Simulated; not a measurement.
BaBiO3: element substitutions

Take BaBiO₃ (space group C2/m, No. 12; a = 10.5866 Å, b = 6.1243 Å, c = 6.1844 Å, α = 90.00°, β = 125.29°, γ = 90.00°) as the base.

Each row replaces one element on all its sites; cell and atoms are relaxed.

The values are results of an electronic-structure code, PBEsol, PAW, cutoff 420 eV, no spin-orbit coupling, not measurements.

```tsv
variant	band gap	gap character	shortest interatomic distance	density
base	zero	absent	2.135 Å	8.00 g/cm³
Ba → La	(withheld)	(withheld)	(withheld)	(withheld)
Bi → P	1.22 eV	indirect, P → N	1.661 Å	5.57 g/cm³
Ba → Be	0.80 eV	indirect, k = (0, 0, 1/3) in the run's primitive reciprocal basis → k = (0.429, 0.429, -1/2) in the run's primitive reciprocal basis	1.528 Å	7.06 g/cm³
```

### Question
What belongs in the blanks?

### Answer

- Ba → La, band gap: 1.23 eV
- Ba → La, gap character: direct at Γ
- Ba → La, shortest interatomic distance: 2.292 Å
- Ba → La, density: 7.84 g/cm³

Spin-orbit coupling, missing from the scalar runs, can matter with Bi. Whether these cells are dynamically stable was not tested. As relaxed here, LaBiO3, BaPO3 and BeBiO3 are hypothetical phases, not in the database extracts checked. All final runs are without spin polarisation. LaBiO3 (to Imma), BaPO3 (to I4/mmm) and BeBiO3 (still C2/m, but with Be bound to only three O) changed shape or symmetry markedly on relaxing and may have left the parent's structure type. Gaps under 0.05 eV, about the width of the smearing, are given as zero. The zero or small gap of BaBiO3 can change with the level of theory. k-point labels follow each cell's own Brillouin zone.
